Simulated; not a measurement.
Output of an unnamed-code run (abridged):

```
WARN dft: RAYON_NUM_THREADS=1 ignored (pool sized by the plan → 1); use --threads N
Pseudopotentials: kind: paw
Pseudopotential: Li, paw, valence charge 3
Pseudopotential: O, paw, valence charge 6
Crystal: 3 atoms, lattice volume = 24.285 Å³
Basis set: ecut = 420.4159175005146 eV, 531 PW (Γ)
Bands: 10, of which v1, the nominal top of the filled ones, is band 6 counted from 1 (5 counted from 0)
Symmetry: 8 space group operations
Space group: I4mm (ITA 107), of the structure as read, at distance tolerance 2.9e-5 Å
k-points: 75 of 729 (time reversal used)
PAW frozen core: O, regenerated for the run's functional, and the local potential with it
Initial density: superposition of atomic densities (neutral atoms: chi_scale 0, normalization atom), corrected by the library's trained network
Initial wavefunctions: pseudopotential atomic-orbital guess
Eigensolver: davidson
Functional: x = slater, c = lda
SCF iter   1: F=—  HF=-961.910069 eV  |F-HF|=—  |Δ(HF+E_count)|=         —  Δρ=1.61e-2  dr2=5.48e-2  ethr=1.77e-3  ⟨swp⟩=4.8  Hψ=4296  notcnv=0
all-band conjugate gradients solve this SCF's bands
preconditioner: auto → none
SCF iter   2: F=—  HF=-961.888837 eV  |F-HF|=—  |Δ(HF+E_count)|=   2.12e-2  Δρ=5.30e-3  dr2=6.39e-3  ethr=4.57e-4  ⟨swp⟩=2.0  Hψ=1616  notcnv=0
SCF iter   3: F=—  HF=-961.885665 eV  |F-HF|=—  |Δ(HF+E_count)|=   3.17e-3  Δρ=6.25e-4  dr2=5.08e-5  ethr=5.32e-5  ⟨swp⟩=2.2  Hψ=1469  notcnv=0
SCF iter   4: F=—  HF=-961.885645 eV  |F-HF|=—  |Δ(HF+E_count)|=   1.97e-5  Δρ=5.02e-5  dr2=6.18e-7  ethr=4.24e-7  ⟨swp⟩=1.7  Hψ=920  notcnv=0
iter 5 did not close the SCF: its close was put off for the readings that it lacked (scf_convergence_deferred on its scf_iter line)
SCF iter   5: F=-961.885645 eV  HF=-961.885645 eV  |F-HF|=5.76e-9  |Δ(HF+E_count)|=   4.97e-8  Δρ=9.85e-6  dr2=1.19e-8  ethr=5.15e-9  ⟨swp⟩=2.2  Hψ=1000  notcnv=0
SCF iter   6: F=-961.885645 eV  HF=-961.885645 eV  |F-HF|=5.90e-11  |Δ(HF+E_count)|=  6.74e-11  Δρ=8.54e-7  dr2=1.06e-10  ethr=9.95e-11  ⟨swp⟩=1.9  Hψ=2189  notcnv=0
SCF 1 converged in 6 iterations: F = -961.885645 eV  dr2 = 1.06e-10
SCF converged after 6 iterations
Free energy (F): -961.885645 eV
Harris-Foulkes:  -961.885645 eV  (|F-HF|=5.90e-11)
Internal energy: -961.885645 eV  (E = F + TS)
E sigma→0 (E₀):  -961.885645 eV
Fermi energy:    5.120156 eV
--- Per-component energies (eV) ---
  E_band       = -172.027131
  E_kinetic    = 221.383019
  E_local      = -563.270773  (includes V_loc(G=0)·N_el)
  E_nonlocal   = -15.707047
  E_hartree    = 184.502799
  E_xc         = -95.763754
  E_vxc        = -123.585096  (∫ρ·V_xc dr)
  E_paw        = -184.313365  (= ΣΔE_a)
  E_vpaw       = -59.855656  (= ΣTr[D̂ρ^β])
  E_aug_tail   = 0.002645  (compensation charges beyond the density's cutoff)
  E_ewald      = -508.816091
  E_core_change = 0.096921  (= ΣΔE_core)
  E_smearing   = -0.000000  (= −TS)
  E_closure    = -0.000000  (closes the sum)
  Σ components = -961.885645   (vs F -961.885645, Δ=0.00e0)
--- Forces (eV/Å), atoms counted from 1 ---
  atom   1  Li    -0.00000000    -0.00000000     0.12063065
  atom   2  Li     0.00000000    -0.00000000     0.12063065
  atom   3  O     -0.00000000     0.00000000    -0.24126179
  max |Σ_I F_I| component: 4.92e-7 eV/Å
--- Stress (GPa, compression-positive) ---
       -5.432881       0.000000       0.000000
        0.000000      -5.432881       0.000000
        0.000000      -0.000000      -5.522782
  P = ⅓ Tr σ = -5.4628 GPa (-54.628 kbar)
  The stress holds the Pulay correction. Without it, at fixed plane waves, as pw.x and ABINIT print it: P = -6.1518 GPa
--- Band table (eV; the first three rows and the last of 75) ---
  k-point 0: bands = ["-39.1708", "-38.7843", "-12.4770", "2.6463", "2.6463", "2.6558", "8.0018", "14.3435", "14.3532", "14.3532"]
  k-point 1: bands = ["-39.1572", "-38.7942", "-12.4543", "2.2276", "2.5866", "2.5953", "8.3245", "14.3387", "14.5336", "14.5817"]
  k-point 2: bands = ["-39.1187", "-38.8232", "-12.3941", "1.3074", "2.4405", "2.4488", "9.1242", "14.2892", "14.8231", "14.8498"]
  k-point 74: bands = ["-39.0106", "-38.8999", "-12.2171", "0.9870", "1.0839", "1.2643", "7.8902", "15.5344", "15.9832", "17.2876"]
```

The structure:

```xyz
3
Lattice="0.0000 2.2984 2.2984 2.2984 0.0000 2.2984 2.2984 2.2984 0.0000" Properties=species:S:1:pos:R:3 pbc="T T T"
Li     1.1492     1.1492     1.1492
Li     3.4477     3.4477     3.4477
O      0.0000     0.0000     0.0500
```

Question: What input produced this log?

Answer: Other spellings and defaults could give the same log, and not every line can be read from it. The input that was run (DFT, LDA (PW92), plane waves, default PAW files made with PBE):

Unnamed-code input:
```yaml
crystal:
  lattice:
    - [0.00000000, 2.29845000, 2.29845000]
    - [2.29845000, 0.00000000, 2.29845000]
    - [2.29845000, 2.29845000, 0.00000000]
  atoms:
    - { symbol: Li, position: [0.25000000, 0.25000000, 0.25000000] }
    - { symbol: Li, position: [0.75000000, 0.75000000, 0.75000000] }
    - { symbol: O, position: [0.01087700, 0.01087700, -0.01087700] }
basis:
  ecutwfc: 30.9 Ry
kpoints:
  mp_grid:
    grid: [9, 9, 9]
hamiltonian:
  xc: lda
  pseudopotentials:
    kind: paw
scf:
  occupations:
    method: fermi_dirac
    width: 0.0015 Ry
output:
  forces: true
  eigenvalues: true
  stress: true
```

The starting cell has typed, rounded lattice constants, without a prior relaxation at this level. Its lattice was rescaled by up to half a per cent. One atom was moved a little off its site on purpose. With a pressure of about -5 GPa the cell is away from its equilibrium volume at this level. The unnamed code's pressure includes its estimate of the finite-basis (Pulay) stress. Without the estimate this run gives -6.15 GPa.

The unnamed code is a quantum-chemistry and plane-wave program.
